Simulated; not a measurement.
# By hand: surface energy of the Al(111) slab, the mean of its two faces

This concerns the surface energy of the Al(111) slab, the mean of its two faces. Reaction: 8 Al (fcc) → cell A.

A: a slab of Al (fcc, Fm-3m) cut along (111), 8 atoms, hexagonal cell of 2.86 Å (7.1 Å²), symmetry P-3m1, 16.4 Å thick under 16 Å of vacuum, in-plane vectors held at the crystal's; planes from bottom to top: Al × 8; all atoms within 0.5 Å of the crystal's sites, so no reconstruction; spin state with PBE: run without spin.

Method: PAW, neutral cells at 0 K with nuclei at rest, on structures from PBE. The program runs with its default PAW set. Other levels take these structures. The lattices are those relaxed with PBE, so at other levels the solids can be strained, which adds to the spread.

Total energies of the cells in eV, at zero smearing width. They compare only within one column; the weights balance every element.

```tsv
cell	atoms	weight	r2SCAN+D4	PBEsol
A: Al(111) slab	8	+1	-4323.22817	-4195.51548
Al (fcc)	1	−8	-540.52138	-524.54466
```

r2SCAN+D4: (-4323.22817) − 8 × (-540.52138) = 0.9429 eV; dividing by 2 × 7.071 Å² and converting at 16.022 J/m² per eV/Å² gives 1.07 J/m².

PBEsol: (-4195.51548) − 8 × (-524.54466) = 0.8418 eV; dividing by 2 × 7.071 Å² and converting at 16.022 J/m² per eV/Å² gives 0.95 J/m².
